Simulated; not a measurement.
## (B,Al)N: Al₇BN₈

A 32-atom cell of (B,Al)N started in the wurtzite structure, site fractions B 0.125, Al 0.875, short-range order -0.05 in the first shell of the mixed sites (0 is random, a negative value favours unlike neighbours), space group Cm at the end.

The mixing enthalpy is taken against the end members in the wurtzite type (which need not be the stable form of BN), relaxed in the same cell and mesh.

The numbers are results of PBE (plane waves to 420 eV, PAW), not measurements. Spin–orbit coupling is left out; PBE gaps are too small against experiment. Its k-point mesh 4×4×2, Fermi–Dirac width 0.01 eV.

| Property | Result |
|---|---|
| volume per atom | 10.02 Å³ |
| Al–N bonds | 1.896 Å on average, from 1.845 to 1.958 (56) |
| B–N bonds | 1.690 Å on average, from 1.625 to 1.807 (8) |
| mixing enthalpy per site of the mixed sublattice | 234 meV |
| departure of the mean lattice parameter from Vegard's line | +0.2 % |
| PBE gap over the mesh and listed points off it | 3.76 eV |

```
CELL_PARAMETERS angstrom
      6.14112     0.00109     0.00254
     -3.06961     5.31673     0.00000
      0.00407     0.00235     9.81907
ATOMIC_POSITIONS crystal
  Al 0.16310 0.33155 0.00064
  Al 0.16903 0.33451 0.49789
  B  0.17214 0.83607 0.99868
  Al 0.15932 0.82966 0.50237
  Al 0.67053 0.33476 0.99231
  Al 0.66859 0.34042 0.50361
  Al 0.67053 0.83577 0.99231
  Al 0.66859 0.82816 0.50361
  Al 0.33214 0.16194 0.24220
  Al 0.32741 0.16092 0.75407
  Al 0.33214 0.67021 0.24220
  Al 0.32741 0.66649 0.75407
  Al 0.82997 0.16498 0.24986
  Al 0.83810 0.16905 0.74854
  Al 0.83497 0.66748 0.24130
  B  0.84517 0.67259 0.75837
  N  0.16467 0.33233 0.19188
  N  0.17143 0.33572 0.69108
  N  0.16259 0.83129 0.16410
  N  0.13240 0.81620 0.69526
  N  0.66723 0.33357 0.18502
  N  0.68088 0.36470 0.70065
  N  0.66723 0.83366 0.18502
  N  0.68088 0.81618 0.70065
  N  0.33401 0.16277 0.43865
  N  0.31706 0.13397 0.94677
  N  0.33401 0.67124 0.43865
  N  0.31706 0.68309 0.94677
  N  0.83014 0.16507 0.44483
  N  0.83615 0.16808 0.93805
  N  0.83458 0.66729 0.43317
  N  0.86056 0.68028 0.92545
```
